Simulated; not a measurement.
A periodic model of amorphous Si₂₄O₄₈Ti:

```
TiO48Si24
1.0
   10.32443     0.00000     0.00000
    0.00000    10.32443     0.00000
    0.00000     0.00000    10.32443
Si O Ti
24 48 1
Cartesian
  6.72672   3.60786   1.84446
  6.06148   7.70336   5.03699
  7.51000   5.42552   9.84922
  5.86573   6.05746   2.82894
  8.38356   4.01173   7.04484
  4.43831   3.72807   3.64493
 10.19992   6.12443   0.80660
  3.16230   8.52498   4.84188
  1.41414   3.63320   4.25395
  6.50032   9.85175   9.92223
  8.60666   1.26566   5.89540
  5.22864   7.12053  10.31571
  8.59384   1.33290   0.94445
  8.60906   6.69349   5.92719
  9.90234   3.60518   9.59195
  2.19441   7.93491  10.20115
  2.66449   9.90859   2.28613
  0.58819   6.69586   3.90394
  0.12478   1.15361   3.29241
  3.82641   0.93144   9.97900
  5.93412   2.59741   6.20298
  1.72644   2.98745   7.34579
  4.43134   3.48789   8.57000
  7.69273   9.12071   7.08949
  5.22188   3.17779   2.30039
  5.22946   6.23452   1.34638
  0.61287   3.65481   8.38716
  6.83774   3.92939   6.65331
  4.98641   2.98521   4.95753
  2.85693   9.44855   6.15559
  1.32205   3.07558   5.76892
  8.52037   4.43523   8.75406
  0.97815   5.18150   4.28072
  6.93020   4.15437   0.32259
  0.11181   6.64571   2.32352
  1.47828   0.25755   3.21815
  7.88140   0.04256   0.28311
  3.08057   3.81160   7.54561
  9.18173   5.24343   6.39067
  6.72366   9.02165   5.75131
  8.73829   0.02590   6.93338
  3.64440   9.33923   3.48581
  1.02229   6.79000  10.19676
  2.85748   3.45426   3.53684
  9.50410   0.86892   4.60097
  7.68136   2.29646   1.90793
  5.48215   0.75782  10.04204
  9.30369   2.18540  10.04456
  7.03335   1.53853   5.56548
  0.40142   2.75991   3.31746
  7.10981   4.94697   2.75510
  1.75893   8.96015   9.00215
  4.46435   7.62917   5.33130
  9.11194   2.60162   6.73212
  5.87112   8.56348   0.36879
  4.70577   5.34533   3.73642
  2.18278   8.62755   1.35761
  8.60571   7.75548   7.17695
  5.08934   2.13613   7.48793
  7.02075   6.47322   5.57227
  8.64315   6.37057   0.25858
  9.58140   7.19796   4.72552
  6.77358   9.35095   8.39318
  1.84973   7.63964   4.34334
  3.32547   0.63267   1.24590
  6.32364   6.37893   9.27940
  6.26710   7.52824   3.40941
  9.71522   0.71928   1.91699
  3.60850   2.52987   9.73997
  1.66270   1.38184   7.71343
 10.31121   4.48725   0.56254
  3.67883   7.29560   9.81809
  2.49801  10.13659   7.85085
```

Methods: PBE, scalar-relativistic without spin-orbit coupling; r2SCAN, scalar-relativistic without spin-orbit coupling; HSE06, scalar-relativistic without spin-orbit coupling. Neutral PBE cell, which sets geometry, pressure and energy: sampling: a 2×2×2 Γ-centred mesh; Fermi-Dirac width 0.02 eV; no spin polarisation. The usual formal charges leave 4 electrons over, so the level spacing at the Fermi energy parts defect or band states and needn't be the band gap. Exact exchange is cut at the faces of this 10 Å cell, which leaves hybrid gaps a finite-size error.

Preparation: random packing, a CHGNet melt and quench, and a DFT relaxation. O atoms were pushed apart under 1.9 Å during the dynamics, to hinder bonds among them. The hot cell started wider than the set density and was brought back towards it in steps. It is the lowest in DFT energy of 2 quenches. It is a model cell: composition and starting density were chosen by hand, and all elements were melted together. No dispersion term was used. Its density started from a set value of 2.25 and ended at 2.25 g/cm³. The quench (nominally 320 K/ps over its main leg) was far faster than any real one, so the model tends to hold more defects than a real film. Values belong to this one cell and scatter from quench to quench. The volume was held where the preparation left it.

Give the pressure, the energy against reference phases and the spacing of the highest filled and lowest empty levels.


```yaml
Pressure on a 2×2×2 Γ-centred mesh: 0.49 GPa
Largest force and stress component on that mesh (the relaxation ran on the zone centre alone): 0.13 eV/Å and 2.0 GPa
Energy relative to alpha cristobalite + Ti2O3 (R-3c) + TiSi2 (Cmcm) (lowest mix at this level among the phases computed, not always the ambient ones): 14.5 kJ/mol-atom
Level spacing at the Fermi energy on a 2×2×2 Γ-centred mesh (PBE): 0.46 eV
Level spacing at the Fermi energy at the zone centre (PBE): 0.56 eV
Level spacing at the Fermi energy at the zone centre (r2SCAN): 0.72 eV
Level spacing at the Fermi energy at the zone centre (HSE06): 1.60 eV
Distance between the nearest levels spread over more than a fifth of the atoms or a third of the atoms of their main element (six at least) (PBE, zone centre): 5.40 eV
```

At PBE and the zone centre, how localised are the states just below and above the Fermi level (participation number: the atoms over which a state spreads)?

The highest filled state is spread over 3.3 atoms' worth, largest on Si23, with weights by element (charge in smoothed Voronoi cells) Si 0.58, O 0.37, Ti 0.05. The lowest empty state is spread over 1.7 atoms' worth, largest on Ti73, with weights by element (charge in smoothed Voronoi cells) Ti 0.77, O 0.18, Si 0.05.

At PBE the levels at both edges of the gap are localised (band-tail or defect states), and the nearest spread-out levels lie 5.4 eV apart at the zone centre.

Neighbours within Si-Si 2.60 Å, Si-O 2.00 Å, Si-Ti 2.78 Å, O-O 1.58 Å, O-Ti 2.49 Å, Ti-Ti 3.12 Å count as bonded. Two cations that share two anions don't count as bonded, nor two that share one unless they lie closer than Si-Si 2.38 Å, Si-Ti 2.71 Å, Ti-Ti 3.04 Å.

Added carriers, by PBE, scalar-relativistic without spin-orbit coupling run with an electronic-structure code on the zone centre alone. Charged cells keep the cell fixed and stand in a uniform background, with no image correction, at a width of 0.01 eV; where the count is odd the moment is locked at 1 μB, unless the neutral cell bore moments. Each starts from the undistorted neutral geometry alone. PBE's self-interaction favours spread-out carriers, so it can miss traps that a hybrid finds.

What happens at PBE when the cell takes an extra electron and the atoms relax?

Relaxation lowers the charged cell by 0.47 eV. The largest moves are O30 0.27 Å, O33 0.24 Å, O52 0.22 Å, O64 0.21 Å. The level that holds the added charge spreads over 1.7 atoms' worth, most on Ti73 (weight 0.77): a localised (trapped) carrier, which neighbours of that atom can share. No bond crosses its cut-off with a change of over 0.15 Å (metal-metal contacts aside). Made neutral again at that geometry, the cell lies +0.48 eV from the neutral start (a closed shell was imposed there, with levels 0.13 eV apart, so this is an upper bound).

What happens at PBE when the cell takes a hole and the atoms relax?

Relaxation lowers the charged cell by 0.79 eV. The largest moves are Si23 0.26 Å, O34 0.10 Å, O69 0.08 Å, Si21 0.08 Å. The atom that moves most, Si23, is the one on which the neutral cell's highest filled state is largest. No bond crosses its cut-off with a change of over 0.15 Å (metal-metal contacts aside). Made neutral again at that geometry, the cell lies +0.60 eV from the neutral start (a closed shell was imposed there, with levels 0.11 eV apart, so this is an upper bound).

A PBE run started with 1 μB on atoms that lack a bond or may hold spare charge lost its moments; other starts weren't tried.
